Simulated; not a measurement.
**Hypothetical zinc blende BiP, element substitutions**

The reference is BiP in the zinc blende structure (space group F-43m, No. 216; a = 6.466 Å; a hypothetical phase, not in the database extracts checked).

Each row replaces one element on all its sites; cell and atoms are relaxed.

Level of theory: Kohn–Sham DFT with the r2SCAN functional, run with PAW and 500 eV plane waves, scalar-relativistic without spin-orbit coupling.

Candidates:
(a) P → As
(b) P → Pd
(c) P → N
(d) P → Sb

Base values:

```
Item                   Value
-------------------  -------
Lattice parameter a  6.466 Å
```

Q: Order them by lattice parameter a, lowest first.

A: (c) P → N (5.510 Å), (b) P → Pd (6.153 Å), (a) P → As (6.653 Å), (d) P → Sb (7.093 Å)

No phonon test of stability was made. As relaxed here, BiAs, BiPd, BiN and BiSb are hypothetical phases, not in the database extracts checked. The final runs are not spin-polarised.
